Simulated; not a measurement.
hcp Ru (0 0 1) on silicon (0 0 1), Al on 2 of 5 substrate sites at each interface (film strained to the substrate, started from cuts of the bulks and a machine-learned relaxation)

A periodic stack without vacuum, hcp Ru (0 0 1) on silicon (0 0 1), Al on 2 of 5 substrate sites at each interface (film strained to the substrate, started from cuts of the bulks and a machine-learned relaxation): substrate slab Si56Al4, film Ru72, surface cells [[0, -1], [5, 1]] and [[2, 2], [0, 6]], film strained by -3.3 and +0.5 %, outermost planes Si/Si and Ru/Ru as cut, which need not be the usual terminations and can put a slab off its formula.

The start was prepared with a machine-learned potential, and the result is one local minimum, with the in-plane cell held and forces under 0.04 eV/Å; the film can end far from its bulk form. The two interfaces relaxed differently, and the barriers are one pair of values for the whole stack, not for either interface alone.

These are PBE (plane waves to 420 eV, PAW) values and carry that method's errors. Scalar-relativistic, without spin–orbit coupling; the runs are not spin-polarised; PBE gaps are too small against experiment. Its k-point mesh 6×2×1, Fermi–Dirac width 0.05 eV.

| Property | Value |
|---|---|
| interface area | 74.8 Å² |
| period | 28.19 Å |
| height differences between the outermost atoms at the two interfaces (at the second, a single Ru atom stands out of its layer towards the silicon) | 1.54 and 0.19 Å |
| Ru–Si contacts across the interfaces within 1.22 times the sum of covalent radii | 50, mean 2.53 Å |
| Al–Ru contacts across the interfaces within 1.22 times the sum of covalent radii | 12, mean 2.64 Å |
| hole barrier (PBE) | 0.26 eV |
| electron barrier (PBE) | 0.34 eV |

```
CELL_PARAMETERS angstrom
      5.47009    -0.00006     0.01831
      8.20525    13.67475    -0.05168
      1.93588     1.65102    28.18553
ATOMIC_POSITIONS crystal
  Si 0.04862 0.02256 0.05568
  Si 0.39330 0.07846 0.04392
  Si 0.35734 0.40524 0.05780
  Si 0.87876 0.58696 0.04035
  Si 0.84031 0.78786 0.08700
  Al 0.57876 0.21819 0.05098
  Si 0.04424 0.27473 0.04005
  Al 0.56411 0.51335 0.05638
  Si 0.56423 0.76630 0.03626
  Si 0.00414 0.87586 0.04072
  Si 0.50045 0.98465 0.16445
  Si 0.70375 0.18545 0.16345
  Si 0.88093 0.38629 0.16308
  Si 0.10274 0.58159 0.16459
  Si 0.30422 0.77925 0.16296
  Si 0.64680 0.08262 0.11432
  Si 0.76479 0.30194 0.11097
  Si 0.98615 0.49428 0.11516
  Si 0.28427 0.66519 0.11495
  Si 0.36911 0.89859 0.11597
  Si 0.98387 0.97220 0.25962
  Si 0.18041 0.17530 0.26068
  Si 0.37450 0.37248 0.26179
  Si 0.58226 0.57266 0.26083
  Si 0.78226 0.77223 0.26194
  Si 0.09186 0.08092 0.21285
  Si 0.28483 0.28057 0.21078
  Si 0.48306 0.47750 0.21409
  Si 0.69296 0.67925 0.21269
  Si 0.89322 0.87506 0.21193
  Si 0.45697 0.96548 0.35697
  Si 0.65911 0.16360 0.35685
  Si 0.85971 0.35985 0.35946
  Si 0.06138 0.56216 0.35824
  Si 0.26317 0.76177 0.35794
  Si 0.57201 0.06863 0.30807
  Si 0.76969 0.26819 0.30912
  Si 0.96556 0.46711 0.31079
  Si 0.17495 0.66667 0.30970
  Si 0.37111 0.86816 0.30951
  Si 0.92178 0.95796 0.45587
  Si 0.13368 0.15115 0.45785
  Si 0.35139 0.34815 0.45925
  Si 0.61255 0.53206 0.45430
  Si 0.69892 0.76655 0.45183
  Si 0.04038 0.05924 0.40549
  Si 0.25777 0.25451 0.40792
  Si 0.44812 0.45605 0.40750
  Si 0.65308 0.65579 0.40727
  Si 0.85204 0.86077 0.40478
  Al 0.33252 0.89529 0.51084
  Si 0.87343 0.07286 0.52233
  Al 0.35545 0.22076 0.51914
  Si 0.89673 0.56953 0.52165
  Si 0.90528 0.74194 0.52441
  Si 0.49457 0.03181 0.51296
  Si 0.77103 0.26359 0.51424
  Si 0.91814 0.40221 0.51626
  Si 0.36333 0.55930 0.52635
  Si 0.38321 0.72997 0.52360
  Ru 0.70507 0.00532 0.59220
  Ru 0.70414 0.17574 0.58951
  Ru 0.70490 0.33866 0.59104
  Ru 0.71498 0.50223 0.58705
  Ru 0.70826 0.67209 0.59077
  Ru 0.70953 0.83966 0.59171
  Ru 0.22203 0.00392 0.58112
  Ru 0.19835 0.17045 0.59440
  Ru 0.20833 0.33630 0.59226
  Ru 0.20315 0.50068 0.59429
  Ru 0.20836 0.66980 0.59201
  Ru 0.20312 0.83792 0.59265
  Ru 0.85803 0.88500 0.66757
  Ru 0.86184 0.05114 0.66699
  Ru 0.85629 0.21822 0.66773
  Ru 0.86245 0.38405 0.66782
  Ru 0.85603 0.55087 0.66821
  Ru 0.85644 0.71860 0.66728
  Ru 0.35750 0.88515 0.66680
  Ru 0.35620 0.05028 0.66722
  Ru 0.35826 0.21707 0.66793
  Ru 0.36030 0.38235 0.66882
  Ru 0.36078 0.54944 0.66817
  Ru 0.35877 0.71716 0.66814
  Ru 0.67337 0.98870 0.74308
  Ru 0.67498 0.15441 0.74398
  Ru 0.67396 0.32134 0.74467
  Ru 0.67365 0.48762 0.74482
  Ru 0.67473 0.65394 0.74450
  Ru 0.67362 0.82112 0.74401
  Ru 0.17378 0.98818 0.74261
  Ru 0.17364 0.15430 0.74513
  Ru 0.17386 0.32099 0.74441
  Ru 0.17491 0.48730 0.74417
  Ru 0.17425 0.65404 0.74372
  Ru 0.17511 0.82122 0.74387
  Ru 0.82601 0.86780 0.81966
  Ru 0.82548 0.03354 0.82198
  Ru 0.82624 0.20001 0.82127
  Ru 0.82593 0.36625 0.82237
  Ru 0.82842 0.53274 0.82197
  Ru 0.82857 0.69988 0.82069
  Ru 0.32597 0.86738 0.82058
  Ru 0.32831 0.03325 0.82096
  Ru 0.32711 0.20067 0.82183
  Ru 0.32600 0.36682 0.82259
  Ru 0.32363 0.53309 0.82223
  Ru 0.32642 0.70019 0.82021
  Ru 0.64495 0.96992 0.89863
  Ru 0.64866 0.13566 0.89779
  Ru 0.63331 0.30451 0.89961
  Ru 0.63581 0.47224 0.89706
  Ru 0.62939 0.63836 0.89631
  Ru 0.64740 0.80392 0.89504
  Ru 0.14131 0.97197 0.89587
  Ru 0.14890 0.13507 0.89761
  Ru 0.13810 0.30647 0.89848
  Ru 0.14390 0.47025 0.90063
  Ru 0.15916 0.63698 0.89729
  Ru 0.13904 0.80165 0.89582
  Ru 0.79937 0.84468 0.97307
  Ru 0.79799 0.01471 0.98697
  Ru 0.80696 0.18129 0.97168
  Ru 0.78169 0.35270 0.97252
  Ru 0.77477 0.52299 0.97415
  Ru 0.80207 0.68093 0.96625
  Ru 0.29180 0.84836 0.96818
  Ru 0.29972 0.01316 0.97367
  Ru 0.29961 0.18167 0.97189
  Ru 0.28254 0.35093 0.98535
  Ru 0.28855 0.51959 0.98394
  Ru 0.27779 0.69365 0.02969
```
